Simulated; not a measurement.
Consider a hypothetical 48-atom cell of (Ti,Si)O2 built in the monoclinic (baddeleyite) structure, site fractions Ti 0.500, Si 0.500, short-range order 0.00 in the first shell of the mixed sites (0 is random, a negative value favours unlike neighbours), space group P1 at the end. Its start, already relaxed from the built cell with the CHGNet potential:

```yaml
crystal:
  lattice:
    - [9.42722, -0.03794, -0.82600]
    - [-0.03550, 8.73751, 0.02913]
    - [0.42397, 0.01677, 5.28881]
  atoms:
    - { symbol: Si, position: [0.13007, 0.24605, 0.64669] }
    - { symbol: Ti, position: [0.12294, 0.75671, 0.66910] }
    - { symbol: Ti, position: [0.62544, 0.24432, 0.65507] }
    - { symbol: Si, position: [0.62125, 0.75464, 0.66392] }
    - { symbol: Si, position: [0.37303, 0.24981, 0.34092] }
    - { symbol: Ti, position: [0.36699, 0.74799, 0.32380] }
    - { symbol: Si, position: [0.88025, 0.23449, 0.34919] }
    - { symbol: Ti, position: [0.86949, 0.76831, 0.32793] }
    - { symbol: Si, position: [0.37058, 0.49241, 0.83502] }
    - { symbol: Ti, position: [0.37821, 0.00364, 0.83580] }
    - { symbol: Ti, position: [0.87042, 0.49356, 0.81304] }
    - { symbol: Si, position: [0.87864, 0.00575, 0.85093] }
    - { symbol: Si, position: [0.12882, 0.01623, 0.15155] }
    - { symbol: Ti, position: [0.11394, 0.48496, 0.16810] }
    - { symbol: Si, position: [0.62596, 0.00142, 0.15668] }
    - { symbol: Ti, position: [0.62219, 0.50078, 0.17402] }
    - { symbol: O, position: [0.04776, 0.11855, 0.87755] }
    - { symbol: O, position: [0.03611, 0.61160, 0.88384] }
    - { symbol: O, position: [0.55226, 0.11266, 0.90337] }
    - { symbol: O, position: [0.53384, 0.60933, 0.87160] }
    - { symbol: O, position: [0.44693, 0.37710, 0.10779] }
    - { symbol: O, position: [0.47152, 0.89071, 0.13008] }
    - { symbol: O, position: [0.95182, 0.36345, 0.12160] }
    - { symbol: O, position: [0.96829, 0.90576, 0.10984] }
    - { symbol: O, position: [0.45189, 0.36671, 0.60219] }
    - { symbol: O, position: [0.46787, 0.85949, 0.63738] }
    - { symbol: O, position: [0.97173, 0.35022, 0.59941] }
    - { symbol: O, position: [0.95205, 0.87679, 0.63820] }
    - { symbol: O, position: [0.04455, 0.13269, 0.37928] }
    - { symbol: O, position: [0.03526, 0.63726, 0.38239] }
    - { symbol: O, position: [0.53323, 0.13537, 0.36856] }
    - { symbol: O, position: [0.54701, 0.64172, 0.39936] }
    - { symbol: O, position: [0.20998, 0.37915, 0.85718] }
    - { symbol: O, position: [0.20775, 0.89255, 0.91100] }
    - { symbol: O, position: [0.70620, 0.38192, 0.88087] }
    - { symbol: O, position: [0.71251, 0.89009, 0.89453] }
    - { symbol: O, position: [0.28758, 0.12247, 0.13242] }
    - { symbol: O, position: [0.29502, 0.60414, 0.09531] }
    - { symbol: O, position: [0.79248, 0.11041, 0.12233] }
    - { symbol: O, position: [0.79165, 0.61745, 0.11951] }
    - { symbol: O, position: [0.28873, 0.14162, 0.60972] }
    - { symbol: O, position: [0.29261, 0.62765, 0.62187] }
    - { symbol: O, position: [0.80585, 0.12784, 0.61904] }
    - { symbol: O, position: [0.77496, 0.64910, 0.62822] }
    - { symbol: O, position: [0.21460, 0.35254, 0.38456] }
    - { symbol: O, position: [0.20375, 0.87975, 0.37590] }
    - { symbol: O, position: [0.72936, 0.35376, 0.38019] }
    - { symbol: O, position: [0.69665, 0.87907, 0.39316] }
```

Method: PBE (plane waves to 420 eV, PAW). Scalar-relativistic, without spin–orbit coupling; the runs are not spin-polarised; PBE gaps are too small against experiment. Its k-point mesh 2×2×4, Fermi–Dirac width 0.01 eV.

**Question.** Predict the alloy's volume, bond lengths and gap.

**Answer.** 
- volume per atom = 9.14 Å³
- O–Si bonds = 1.827 Å on average, from 1.723 to 1.964 (48)
- O–Ti bonds = 1.967 Å on average, from 1.837 to 2.169 (48)
- check of the structure type = not passed: over a tenth of the atoms count other neighbours than the ideal type within 1.2 times their shortest bond (scaled by covalent radii), so no mixing enthalpy is given
- PBE gap over the mesh and listed points off it = 2.41 eV
